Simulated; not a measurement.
Reference: Zr2TlC (P6_3/mmc), PBEsol, DFPT electron-phonon coupling, linearised Boltzmann equation (plane waves, PAW, scalar-relativistic); geometry: relaxed with this functional, without spin-orbit coupling.

TlZr₂C has the hexagonal space group P6₃/mmc (No. 194), Pearson symbol hP8. Conventional cell: a = b = 3.346 Å, c = 14.906 Å, α = β = 90.00°, γ = 120.00°. Zr on 4f has 3 C at 2.286 Å and 3 Tl at 3.163 Å. Tl on 2c is surrounded by 6 Zr at 3.163 Å and 6 Tl at 3.346 Å (anticuboctahedral). C on 2a is surrounded by 6 Zr at 2.286 Å (octahedral). (Neighbours: up to the widest gap in distance over summed covalent radii, below 1.35, at either atom; cation-cation and far metal-metal contacts left out.)

The resistivity at 300 K is 28 μΩ·cm.

Task: Swap Tl for Pb, keeping the structure type. How do these values move?

Result: Zr₂PbC (P6_3/mmc): volume per atom 18.1 to 18.1 Å³; resistivity at 300 K falls (28 μΩ·cm to 23 μΩ·cm).

Moves up to 12 % count as about the same. Metals; harmonic phonons alone scatter; means over directions. Halving the electron mesh moves these values by up to 8 %; q meshes are mostly untested. Spin-orbit coupling is left out.

Computed structure with no diffraction record at hand here (it may be known, metastable or hypothetical): Zr2PbC (P6_3/mmc), Zr2TlC (P6_3/mmc). The missing spin-orbit coupling matters most for Zr2PbC (P6_3/mmc), Zr2TlC (P6_3/mmc).
